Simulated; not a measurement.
Start of a relaxation of (GaAs)14/(InP)1 zinc blende (111) superlattice on GaAs:

```yaml
crystal:
  lattice:
    - [4.06308, 0.00000, 0.00000]
    - [-2.03154, 3.51873, 0.00000]
    - [0.00000, 0.00000, 49.95337]
  atoms:
    - { symbol: Ga, position: [0.00000, 0.00000, 0.00000] }
    - { symbol: As, position: [0.00000, 0.00000, 0.04979] }
    - { symbol: Ga, position: [0.33333, 0.66667, 0.06639] }
    - { symbol: As, position: [0.33333, 0.66667, 0.11619] }
    - { symbol: Ga, position: [0.66667, 0.33333, 0.13278] }
    - { symbol: As, position: [0.66667, 0.33333, 0.18258] }
    - { symbol: Ga, position: [0.00000, 0.00000, 0.19918] }
    - { symbol: As, position: [0.00000, 0.00000, 0.24897] }
    - { symbol: Ga, position: [0.33333, 0.66667, 0.26557] }
    - { symbol: As, position: [0.33333, 0.66667, 0.31536] }
    - { symbol: Ga, position: [0.66667, 0.33333, 0.33196] }
    - { symbol: As, position: [0.66667, 0.33333, 0.38175] }
    - { symbol: Ga, position: [0.00000, 0.00000, 0.39835] }
    - { symbol: As, position: [0.00000, 0.00000, 0.44815] }
    - { symbol: Ga, position: [0.33333, 0.66667, 0.46474] }
    - { symbol: As, position: [0.33333, 0.66667, 0.51454] }
    - { symbol: Ga, position: [0.66667, 0.33333, 0.53113] }
    - { symbol: As, position: [0.66667, 0.33333, 0.58093] }
    - { symbol: Ga, position: [0.00000, 0.00000, 0.59753] }
    - { symbol: As, position: [0.00000, 0.00000, 0.64732] }
    - { symbol: Ga, position: [0.33333, 0.66667, 0.66392] }
    - { symbol: As, position: [0.33333, 0.66667, 0.71371] }
    - { symbol: Ga, position: [0.66667, 0.33333, 0.73031] }
    - { symbol: As, position: [0.66667, 0.33333, 0.78010] }
    - { symbol: Ga, position: [0.00000, 0.00000, 0.79670] }
    - { symbol: As, position: [0.00000, 0.00000, 0.84650] }
    - { symbol: Ga, position: [0.33333, 0.66667, 0.86309] }
    - { symbol: As, position: [0.33333, 0.66667, 0.91289] }
    - { symbol: In, position: [0.66667, 0.33333, 0.93000] }
    - { symbol: P, position: [0.66667, 0.33333, 0.98289] }
```

All values below come from PBE (plane waves to 420 eV, PAW). Scalar-relativistic, without spin–orbit coupling. Its k-point mesh 9×9×1, Fermi–Dirac width 0.01 eV.

Held fixed: cell quantities a, b, angles; free forces relaxed under 0.02 eV/Å.

Question: What does it relax into, and how much energy is released?

Answer: The energy falls by 0.183 eV, and the end has space group P3m1, which the start had and the run cannot lower.

```yaml
crystal:
  lattice:
    - [4.06308, 0.00000, 0.00000]
    - [-2.03154, 3.51873, 0.00000]
    - [0.00000, 0.00000, 49.99066]
  atoms:
    - { symbol: Ga, position: [0.00000, 0.00000, 0.00003] }
    - { symbol: As, position: [0.00000, 0.00000, 0.04984] }
    - { symbol: Ga, position: [0.33333, 0.66667, 0.06642] }
    - { symbol: As, position: [0.33333, 0.66667, 0.11616] }
    - { symbol: Ga, position: [0.66667, 0.33333, 0.13276] }
    - { symbol: As, position: [0.66667, 0.33333, 0.18251] }
    - { symbol: Ga, position: [0.00000, 0.00000, 0.19910] }
    - { symbol: As, position: [0.00000, 0.00000, 0.24886] }
    - { symbol: Ga, position: [0.33333, 0.66667, 0.26545] }
    - { symbol: As, position: [0.33333, 0.66667, 0.31522] }
    - { symbol: Ga, position: [0.66667, 0.33333, 0.33180] }
    - { symbol: As, position: [0.66667, 0.33333, 0.38157] }
    - { symbol: Ga, position: [0.00000, 0.00000, 0.39816] }
    - { symbol: As, position: [0.00000, 0.00000, 0.44793] }
    - { symbol: Ga, position: [0.33333, 0.66667, 0.46451] }
    - { symbol: As, position: [0.33333, 0.66667, 0.51429] }
    - { symbol: Ga, position: [0.66667, 0.33333, 0.53086] }
    - { symbol: As, position: [0.66667, 0.33333, 0.58065] }
    - { symbol: Ga, position: [0.00000, 0.00000, 0.59722] }
    - { symbol: As, position: [0.00000, 0.00000, 0.64701] }
    - { symbol: Ga, position: [0.33333, 0.66667, 0.66357] }
    - { symbol: As, position: [0.33333, 0.66667, 0.71337] }
    - { symbol: Ga, position: [0.66667, 0.33333, 0.72993] }
    - { symbol: As, position: [0.66667, 0.33333, 0.77973] }
    - { symbol: Ga, position: [0.00000, 0.00000, 0.79631] }
    - { symbol: As, position: [0.00000, 0.00000, 0.84613] }
    - { symbol: Ga, position: [0.33333, 0.66667, 0.86266] }
    - { symbol: As, position: [0.33333, 0.66667, 0.91215] }
    - { symbol: In, position: [0.66667, 0.33333, 0.93380] }
    - { symbol: P, position: [0.66667, 0.33333, 0.98532] }
```
